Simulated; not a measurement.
```
CELL_PARAMETERS angstrom
     11.39123     0.00000     0.00000
     -5.69562     9.86509     0.00000
      0.00000     0.00000    27.70000
ATOMIC_POSITIONS crystal
  S  0.20500 0.71865 0.32316
  S  0.28135 0.48635 0.32316
  S  0.51365 0.79500 0.32316
  S  0.12831 0.94922 0.32361
  S  0.35884 0.25583 0.32372
  S  0.58969 0.56313 0.32358
  S  0.82092 0.87169 0.32361
  S  0.43687 0.02656 0.32358
  S  0.66667 0.33333 0.32399
  S  0.89699 0.64116 0.32372
  S  0.74417 0.10301 0.32372
  S  0.97344 0.41031 0.32358
  S  0.05078 0.17908 0.32361
  W  0.25713 0.89830 0.38027
  W  0.33333 0.66667 0.37975
  W  0.56467 0.97426 0.38034
  W  0.17921 0.12833 0.38061
  W  0.40959 0.43533 0.38034
  W  0.64117 0.74287 0.38027
  W  0.87167 0.05088 0.38061
  W  0.48733 0.20526 0.38084
  W  0.71793 0.51267 0.38084
  W  0.94912 0.82079 0.38061
  W  0.79474 0.28207 0.38084
  W  0.02574 0.59041 0.38034
  W  0.10170 0.35883 0.38027
  S  0.20639 0.71906 0.43658
  S  0.28094 0.48733 0.43658
  S  0.51267 0.79361 0.43658
  S  0.12914 0.94939 0.43746
  S  0.35818 0.25630 0.43755
  S  0.58849 0.56304 0.43728
  S  0.82025 0.87086 0.43746
  S  0.43696 0.02544 0.43728
  S  0.66667 0.33333 0.43794
  S  0.89812 0.64182 0.43755
  S  0.74370 0.10188 0.43755
  S  0.97456 0.41151 0.43728
  S  0.05061 0.17975 0.43746
  Se 0.33467 0.50065 0.55546
  Se 0.49935 0.83402 0.55546
  Se 0.33234 0.99962 0.55497
  Se 0.50083 0.33403 0.55482
  Se 0.66728 0.66766 0.55497
  Se 0.66597 0.16680 0.55482
  Se 0.83320 0.49917 0.55482
  Se 0.99942 0.83257 0.55461
  Se 0.83315 0.00058 0.55461
  Se 0.00038 0.33272 0.55497
  Se 0.16598 0.66533 0.55546
  Se 0.16743 0.16685 0.55461
  W  0.33333 0.66667 0.61607
  W  0.49959 0.00052 0.61582
  W  0.33351 0.16691 0.61554
  W  0.50093 0.50041 0.61582
  W  0.66697 0.83400 0.61566
  W  0.66667 0.33333 0.61569
  W  0.83340 0.66649 0.61554
  W  0.00000 0.00000 0.61524
  W  0.83309 0.16660 0.61554
  W  0.99948 0.49907 0.61582
  W  0.16600 0.83297 0.61566
  W  0.16703 0.33303 0.61566
  Se 0.33367 0.49974 0.67662
  Se 0.50026 0.83393 0.67662
  Se 0.33262 0.99997 0.67645
  Se 0.50008 0.33327 0.67649
  Se 0.66735 0.66738 0.67645
  Se 0.66673 0.16682 0.67649
  Se 0.83318 0.49992 0.67649
  Se 0.99964 0.83348 0.67625
  Se 0.83384 0.00036 0.67625
  Se 0.00003 0.33265 0.67645
  Se 0.16607 0.66633 0.67662
  Se 0.16652 0.16616 0.67625
```

Level of theory: PBE+D3(BJ) (plane waves to 420 eV, PAW). Spin–orbit coupling is left out; with elements this heavy it can move edges by tenths of an eV. Its k-point mesh 3×3×1, Fermi–Dirac width 0.01 eV. A dipole correction is on.

Name the layers and their stacking, and give its binding, gap and band alignment.

WSe2 (√12×√12) on WS2 (√13×√13), twisted by 16.1° (WS2 trigonal-prismatic (1H); WSe2 trigonal-prismatic (1H); layers strained to one cell).
step of the vacuum level across the stack (top less bottom): -0.05 eV
in-plane strain of WSe2 against the same sheet relaxed alone: +0.1 %
interaction energy of the frozen layers: -28.5 meV/Å²
interaction energy without the D3 term at this geometry: +6.5 meV/Å²
PBE gap over the mesh and listed points off it: 1.34 eV
valence and conduction edges under the vacuum level of the lower face: 5.12 and 3.78 eV
valence and conduction offsets, upper less lower, from the shift of the potential inside the sheets: +0.57 and +0.31 eV
pair of offsets from the separate layers' vacuum levels: +0.63 and +0.36 eV
alignment: type II (staggered)
